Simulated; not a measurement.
## Pt: response to strain

Base system: Pt in the fcc (Cu type) structure (space group Fm-3m, No. 225; relaxed with 0.1 eV smearing).

```yaml
crystal:
  lattice:
    - [0.00000, 1.97088, 1.97088]
    - [1.97088, 0.00000, 1.97088]
    - [1.97088, 1.97088, 0.00000]
  atoms:
    - { symbol: Pt, position: [0.00000, 0.00000, 0.00000] }
```

Strains are applied to the cell and any free atomic positions relax.

Computed with Kohn–Sham DFT with the r2SCAN functional, run with PAW and 500 eV plane waves, no spin-orbit coupling.

Candidates:
(a) isotropic strain +2.50 %
(b) isotropic strain +0.50 %
(c) isotropic strain +1.00 %

Notes on the quantities. energy relative to the base: free energy F.

Problem. Estimate the energy of each relative to the base, in meV/atom, and list them lowest first.

Solution. (b) isotropic strain +0.50 % (+2.8 meV/atom), (c) isotropic strain +1.00 % (+11 meV/atom), (a) isotropic strain +2.50 % (+65 meV/atom)

No phonon test of stability was made. The final runs are not spin-polarised. Pt lies near a magnetic instability that expansion can trigger; it was not tested.
